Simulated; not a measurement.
Consider the following.

```yaml
crystal:
  lattice:
    - [0.04479, 2.86265, 2.76114]
    - [2.86265, 0.04479, 2.76114]
    - [2.90744, 2.90744, 0.00000]
  atoms:
    - { symbol: Zn, position: [0.00271, 0.00271, 0.99729] }
    - { symbol: Se, position: [0.24729, 0.24729, 0.25271] }
```

Level of theory: PBE with spin-orbit coupling, rigid bands (plane waves, PAW). Condition of this run: uniaxial stress along [110] of -2.4 GPa (compression positive) (the target of the relaxation). Cell: cell and atoms relaxed with PBEsol, then loaded as said.

Predict the hole conductivity mass (n e² τ/σ) at 300 K, by direction if it differs.

0.59 (x), 0.59 (y), 0.46 (z) mₑ, from the diagonal of σ at low doping. Here x and y are not principal axes: σxy is large and negative, so in the xy plane holes are much heavier along the load axis [110] than across it.

Predict the electron conductivity mass (n e² τ/σ) at 300 K, by direction if it differs.

0.107 (x), 0.107 (y), 0.104 (z) mₑ, again from the diagonal at low doping. For electrons σxy is small and positive, so they are slightly lighter along [110] than across it in the xy plane.

And the band gap?

1.11 eV at this level; semilocal functionals usually fall short of the measured gap.

Rigid bands, one relaxation time for all states, no polarons. Geometry: cell and atoms relaxed with PBEsol.

The cell is zincblende ZnSe (space group No. 216 when unloaded), stretched along [110] by the load, which lowers its symmetry to Imm2.
